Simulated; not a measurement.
The reference is MoTe2 (space group P6_3/mmc, No. 194; layered, stacked along the Cartesian z axis).

```xyz
6
Lattice="3.4966 0.0000 0.0000 -1.7483 3.0282 0.0000 0.0000 0.0000 13.6959" Properties=species:S:1:pos:R:3 pbc="T T T"
Te     1.7483     1.0094     5.2411
Te     0.0000     2.0188    12.0891
Te     0.0000     2.0188     8.4548
Te     1.7483     1.0094     1.6068
Mo     1.7483     1.0094    10.2720
Mo     0.0000     2.0188     3.4240
```

Cartesian axes are those of the cell as printed.

The values are results of PBE-D3(BJ)/PAW, spin-orbit coupling left out, not measurements.

Base values:

| Property | Result |
|---|---|
| Band gap | 0.60 eV |

It is then changed as follows: uniaxial strain ε_zz = +0.60 %, all other strain components held at zero, atoms relaxed at fixed cell.

Q: Estimate the effect on the stress.

A: The stress (xx, yy, zz, yz, xz, xy; compression positive) amounts to (-0.10, -0.10, -0.42, 0.00, 0.00, 0.00) GPa.

Q: How does this affect the band gap?

A: The band gap grows by 0.04 eV (0.60 eV → 0.64 eV).

Spin-orbit coupling, missing from the scalar runs, can matter with Te. Stability against distortions was not tested. The D3 term's C6 switches between coordination references near this geometry, which can add small steps to energies.
